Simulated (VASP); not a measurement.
# Bulk modulus of rock-salt nitrides and carbides of transition metals: PBEsol against PBE

VASP (plane waves, PAW); cells keep the symmetry of their structure type. Static lattice, from a third-order Birch-Murnaghan fit over five volumes at each level.

Here x stands for PBE B0 and y for PBEsol B0.

| solid | PBE B0 (GPa) | PBEsol B0 (GPa) | cut-off (eV) |
|---|---|---|---|
| YN | 159.1 | 170.9 | 520 |
| ZrC | 221.6 | 235.3 | 520 |
| ZrN | 248.6 | 268.3 | 520 |
| TiC | 248.9 | 265.2 | 520 |
| HfN | 270.1 | ? | 520 |
| NbN | 307.3 | 333.7 | 520 |
| TaC | 323.9 | 344.1 | 520 |

### Question
Fit y against x with a straight line, and predict the withheld value at x = 270.1.

### Answer
With u = x - 252, the rows have u = -92.90, -30.40, -3.40, -3.10, 55.30, 71.90. Means: u -0.43333, y 269.58. About the means, the sum of products is 19131 and the sum of squares of u is 17802; the slope is their ratio. Least squares gives y = 270.05 + 1.07465·u. Residuals (row less fit): 0.68, -2.08, 1.90, -1.52, 4.22, -3.22; standard error 3.12 (degrees of freedom: 4). The slope is 1.07 with a standard error of 0.023. At the withheld row, u = 18.10, so y = 270.05 + 1.07465 × 18.10 = 289.50 GPa. The calculation gives 291.9 GPa, 2.40 GPa above the prediction (1.4 % of the range of y in the table). The row lies between fitted rows. From the scatter of the fitted rows alone, a prediction at this place has a standard error of 3.40 GPa, so the miss is 0.7 times that.

NbN is here the cubic δ form, which competes with hexagonal ones. The rows are a random draw from the solids of this series computed here; series whose standard error about the line passes 12 to 30 % of the range of y, or with no trend, aren't shown in this form.
